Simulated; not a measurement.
# How the band gap of zinc-blende KI (model structure) moves with the method

No measured value is used here.

```csv
level (code),value (eV),cell (Å³/atom)
LDA,3.79,55.81
PBE,3.90,63.74
PBEsol,3.97,60.50
r²SCAN,4.47,62.35
PBE0,5.60,62.35
```

Computed values are for a static lattice. Spin–orbit coupling is included only where a level's name says +SOC; with heavier elements it mostly lowers gaps and can invert bands.  LDA, PBE, PBEsol, r²SCAN, PBE0: the gap is read on the k mesh or supercell of the run alone and can be too large. Values are at the level's own relaxed cell; PBE0 at the r²SCAN cell. K meshes differ between the levels. The program's density-functional and Hartree–Fock values are scalar-relativistic unless marked +SOC, with PAW data made under PBE.

A model structure was made by putting elements into a prototype or built by hand; it is no filed structure, need not be a known phase, and can be a saddle point held by its symmetry.

The program is a quantum-chemistry and plane-wave code.
